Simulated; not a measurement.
Take P in the black-P type structure (space group Cmce, No. 64; a = 3.302 Å, b = 10.691 Å, c = 4.467 Å; layered, stacked along the Cartesian y axis) as the base.

The other end (x = 1) is Bi (space group Cmce, No. 64; a model cell, its experimental status unchecked; layered, stacked along the Cartesian y axis): 35.31 Å³/atom, gap zero; this end may not be an ambient phase.

Computed with plane-wave PAW DFT at the r2SCAN+rVV10 level (unnamed code 500 eV), no spin-orbit coupling.

For the base:

Volume per atom: 19.71 Å³

Now apply this change: a fraction x = 0.5 of the P sites is given to Bi, ordered in a cell of 8 atoms (starting symmetry Pm) and fully relaxed.

Tabulated Pauling electronegativity and covalent radius: P 2.19, 1.07 Å; Bi 2.02, 1.48 Å.

Starting cell:

```
CELL_PARAMETERS angstrom
     -3.69040     0.00000     0.00000
      0.00000     0.00000    -4.99181
      0.00000   -11.94769     0.00000
ATOMIC_POSITIONS crystal
  P  0.50000 0.41490 0.90092
  Bi 0.00000 0.41490 0.40092
  Bi 0.50000 0.58510 0.09908
  P  0.00000 0.58510 0.59908
  P  0.50000 0.08510 0.40092
  Bi 0.00000 0.08510 0.90092
  P  0.50000 0.91490 0.59908
  Bi 0.00000 0.91490 0.09908
```

Problem. What happens to the volume per atom?

Solution. The volume per atom grows by 7.38 Å³, from 19.71 Å³ to 27.09 Å³.

Problem. Estimate the effect on the mixing energy.

Solution. The mixing energy is +0.15 eV/atom (to 0.01 eV only: unlike meshes or grids) (against an end that may be hypothetical).

Each cell is one ordered arrangement of few atoms, which overstates ordering effects compared with a random alloy. Spin-orbit coupling, missing from the scalar runs, can matter with Bi. Stability against distortions was not tested. The final runs are not spin-polarised. Bi changed shape or symmetry markedly on relaxing and may have left the parent's structure type. Under x(Bi) = 0.5, 8 atoms, Pm the cell changed shape so far that it is another structure. Gaps under 0.05 eV, about the width of the smearing, are given as zero. This is not the structure that Bi has at room temperature and ambient pressure. A zero or small gap of P can be the functional's error rather than a property of the material.
